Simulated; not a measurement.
Subject: the surface energy of the W(110) slab, the mean of its two faces. Reaction: 5 W (bcc) → cell A.

A: a slab of W (bcc, Im-3m) cut along (110), 5 atoms, rhombic cell of 2.76 Å (7.2 Å²), symmetry Cmmm, 8.9 Å thick under 16 Å of vacuum, in-plane vectors held at the crystal's; planes from bottom to top: W × 5; all atoms within 0.5 Å of the crystal's sites, so no reconstruction; spin state with PBE: run without spin.

The program with PAW potentials; structures come from PBE relaxations, nuclei static, no net charge. The program runs with its default PAW set. Other levels take these structures. The lattices are those relaxed with PBE, so at other levels the solids can be strained, which adds to the spread. A dispersion term (D3(BJ), or D4 for r2SCAN) was computed beside these levels and is taken off wherever the name lacks it. The runs are scalar-relativistic, without spin-orbit coupling.

Measured surface energy, not of this face alone: 3.27 J/m² (averaged over many facets (from liquid surface tension); sources disagree; as tabulated in arXiv:1904.00263). It is no value for one ideal face, so it sets the scale and ranks no level.

Question: What do the levels (PBE, LDA, PBEsol, RPBE, r2SCAN) give beside the measured value?

Answer: 
| Level | computed (J/m²) | computed less measured |
|---|---|---|
| PBE | 3.28 | 0.01 |
| LDA | 3.68 | 0.41 |
| PBEsol | 3.60 | 0.33 |
| RPBE | 3.11 | -0.16 |
| r2SCAN | 3.56 | 0.29 |

The levels span 0.57 J/m², from RPBE (3.11) to LDA (3.68).
